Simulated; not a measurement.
Band offset of CaSe/AgBr (001) on CaSe by the potential line-up, from a (001) superlattice of 6 layers of CaSe and 6 of AgBr (both in the rock salt type), in-plane lattice that of CaSe; the cell holds Ca6Se6Ag6Br6. Offsets are the edge of AgBr less that of CaSe.

Values marked by level come from PBE (plane waves to 420 eV, PAW); HSE06 (plane waves to 420 eV, PAW). Geometries and values that name no level are of the first. Spin–orbit coupling is left out; PBE gaps are too small against experiment. Its k-point mesh 6×6×1, Fermi–Dirac width 0.01 eV. HSE06 ran on meshes of its own (5×5×4); its edges and gaps are taken over the mesh and over extra points off it, mostly where PBE has its edges.

```tsv
quantity (eV)	CaSe	AgBr
valence edge over the bulk's mean potential (HSE06)	1.558	1.532
conduction edge over the same (HSE06)	4.585	3.463
```

In the superlattice the mean electrostatic potential energy in AgBr lies +0.017 eV against that in CaSe (PBE).

Q: Work out the offsets.

A: Valence: 1.532 − (1.558) + (+0.017) = -0.01 eV. Conduction: 3.463 − (4.585) + (+0.017) = -1.10 eV.
